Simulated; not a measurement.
# B on the Si site + 1 H in 4H silicon carbide

Calculation: PBE, PAW (plane waves to 420 eV). Details: 256-site cell; 2×2×1 shifted k-points; start: the Si(k) site; H antibonding at the neighbour; energies good to tenths of an eV; flagged in the runs: a host whose relaxation on this sampling wasn't shown to rest.

Neighbours after relaxation, in Å: of the B atom: C 1.64, C 1.64, C 1.65, C 2.72, Si 2.74, Si 2.74, Si 2.74; of the H atom: C 1.11, Si 1.97, Si 2.06, Si 2.06, C 2.15, C 2.15.

Formation energies E_f are those of the neutral cell. Chemical conditions: C-rich (Δμ(Si) = -0.41 eV, Δμ(B) = -0.13 eV, Δμ(H) = -0.32 eV, bounded by B4C (Cm), CH4 molecule; only phases computed here count, gases as isolated molecules at 0 K); Si-rich (Δμ(Si) = 0.00 eV, Δμ(B) = -0.023 eV, Δμ(H) = -0.22 eV, bounded by B4C (Cm), CH4 molecule; only phases computed here count, gases as isolated molecules at 0 K). Reference phases: B: alpha boron, H: H2 molecule in a box, Si: silicon.

The name describes the start; the neighbours show where the atoms ended.

| charge | moment (μB) | largest move off a lattice site (Å) | E_f, C-rich (eV) | E_f, Si-rich (eV) |
|---|---|---|---|---|
| 0 | not spin-polarised | 0.44 | 2.60 | 2.80 |

Not the lowest form: the same atoms on another site or from another start ended lower, by 1.00 eV at charge 0.

Flagged in the runs: a host whose relaxation on this sampling wasn't shown to rest.
